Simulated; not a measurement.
Defect calculation: Si on the P site in zinc-blende BP

Computed with PBE, PAW (plane waves to 420 eV). The supercell holds 64 host sites (2×2×2 repeats of the unit cell), with a 2×2×2 shifted k-point sampling for the final energies. Site at the start: the P site. Charged cells carry a point-charge image correction with potential alignment at far atoms. Dielectric constants: PBE linear response of the host. Host gap at this level: 1.25 eV. Finite-size and sampling errors can reach tenths of an eV here. Levels are measured in PBE's own, too narrow, gap. Spin–orbit coupling is left out. Each state is the lowest found from its start.

Formation energies E_f are given with the Fermi level at the valence-band maximum. Chemical conditions: P-rich (Δμ(P) = 0.00 eV, Δμ(Si) = -0.45 eV, bounded by SiP2 (Pbam); only phases computed here count, gases as isolated molecules at 0 K). Reference phases: P: black phosphorus, Si: silicon.

| charge | moment (μB) | largest move off a lattice site (Å) | image correction with alignment (eV) | E_f, P-rich (eV) |
|---|---|---|---|---|
| +1* | not spin-polarised | 0.07 | – | – |
| 0* | fractional | 0.07 | – | – |
| −1 | not spin-polarised | 0.04 | 0.23 | 2.35 |

* At this level the carrier isn't localised at the defect: at charge +1 holes occupy the valence band; at charge 0 holes occupy the valence band. Such a state is shallow or no state of the defect, and this cell gives it no level.

Starting moments that weren't kept: charge 0 began with 1 μB and ended with 0.5.

Flagged in the runs: a doubtful potential alignment.
